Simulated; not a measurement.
# SiS2 under a change: biaxial strain +2.39 %, plane normal [001], relaxed out of plane

Start from SiS$_{2}$ (space group Ibam, No. 72; a = 5.8031 Å, b = 9.8918 Å, c = 5.5455 Å; made of chains). Axes: x, y, z lie along a, b, c of the conventional cell.

One thing is altered: tensile biaxial strain of 2.39 % in the plane normal to [001], as in epitaxy on a mismatched substrate; the out-of-plane cell vector and the atoms relax.

All numbers come from plane-wave PAW DFT at the r2SCAN level (unnamed code 500 eV), no spin-orbit coupling. Γ-centred 8×8×8 mesh, Fermi–Dirac width 0.05 eV.

| quantity | base | changed | shift |
|---|---|---|---|
| volume per atom | 26.53 Å³ | 27.80 Å³ | +1.27 Å³ |
| space group | Ibam (No. 72) | Ibam (No. 72) | – |
| shortest interatomic distance | 4.033 bohr | 4.033 bohr | 0.000 bohr |
| energy relative to the base (free energy F) | 0 meV/atom | +0.9 meV/atom | +0.9 meV/atom |
| band gap | 3.31 eV | 3.37 eV | +0.06 eV |
| gap character | indirect, Σ₀–Γ (22 % along) → k = (3/8, 3/8, -3/8) in the run's primitive reciprocal basis | indirect, Σ₀–Γ (22 % along) → G₀–X (25 % along) | – |
| smallest direct gap | 3.61 eV | 3.68 eV | +0.076 eV |
| out-of-plane strain | – | -0.03 % | – |
| ratio −ε⊥/ε∥ | – | 0.01 | – |
| mean in-plane stress (compression positive) | – | -0.2 GPa | – |

A biaxial case was relaxed in a doubled cell and then solved in the primitive one. No phonon test of stability was made. No dispersion term is included, though the crystal is made of layers, chains or molecules, so its spacings can come out too wide.
